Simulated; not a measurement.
## Sn: response to strain

The reference is Sn in the diamond structure (space group Fd-3m, No. 227; a = 6.4745 Å; relaxed with 0.1 eV smearing). Axes: x, y, z lie along the cube axes.

Strains are applied to the cell and any free atomic positions relax.

Method: LDA, no SOC.

Candidates:
(a) uniaxial strain ε_zz = −1.50 %
(b) uniaxial strain ε_zz = −2.50 %
(c) uniaxial strain ε_zz = +3.00 %
(d) uniaxial strain ε_zz = +0.50 %

Notes on the quantities. energy relative to the base: free energy F.

Problem. Order them by energy relative to the base, highest first.

Solution. (c) uniaxial strain ε_zz = +3.00 % (+6.2 meV/atom), (b) uniaxial strain ε_zz = −2.50 % (+4.4 meV/atom), (a) uniaxial strain ε_zz = −1.50 % (+1.6 meV/atom), (d) uniaxial strain ε_zz = +0.50 % (+0.2 meV/atom)

Whether these cells are dynamically stable was not tested.
